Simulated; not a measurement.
**Migration barriers: Sc-vacancy pair in zinc-blende InP, charge state -3**

Consider Sc-vacancy pair (Sc on one host In site, one In site vacant) in zinc-blende InP, charge state -3. Calculation: PBE, PAW (plane waves to 420 eV).

64-site cell at the relaxed PBE lattice, one k-point at (0.250, 0.250, 0.250), smearing 0.05 eV, spin-restricted, no finite-size correction. Static, classical nuclei. PBE gaps are too small, and in this host the defect's levels may merge with the bands. The charge state is imposed; whether it is stable for some Fermi level was not computed. Forms of the defect that were not tried may lie lower.

Barriers: single points on a 2×2×2 k-point mesh shifted by half a step at the bands' geometries (they differ from the bands' own by up to 0.05 eV, and are uncertain by about as much).

```tsv
Route	Start site over the lowest site run (eV)	Hop (Å)	Forward barrier (eV)	Backward barrier (eV)	Neighbours at the start	Neighbours at the saddle	Saddle order	Forward, on the band's own sampling (eV)
one In atom jumps into the vacancy from a nearby In site (Sc-vacancy distance between ideal sites 4.21 Å throughout)	0.00	3.98	1.47	1.47	P at 2.53, 3 P at 2.61 Å	P at 2.49, P at 2.83, P at 2.84, P at 2.97, P at 2.99 Å	not checked	1.42
one In atom jumps into the vacancy from a nearby In site (Sc-vacancy distance between ideal sites 4.21 Å throughout)	0.00	4.06	1.47	1.47	P at 2.55, P at 2.61, 2 P at 2.62 Å	P at 2.49, P at 2.77, P at 2.84, P at 3.08, P at 3.14 Å	not checked	1.52
```

Paths come from climbing-image nudged elastic band runs.   A further band (the Sc atom itself jumps into the vacancy (Sc-vacancy distance between ideal sites 4.21 Å throughout), 3.99 Å) gave 0.84 eV forward on its own sampling, 0.84 eV above the lowest site run, but a shoulder points to a second hump between its images, so it is not taken as a result.

The whole set of runs took very roughly 4 core-hours.
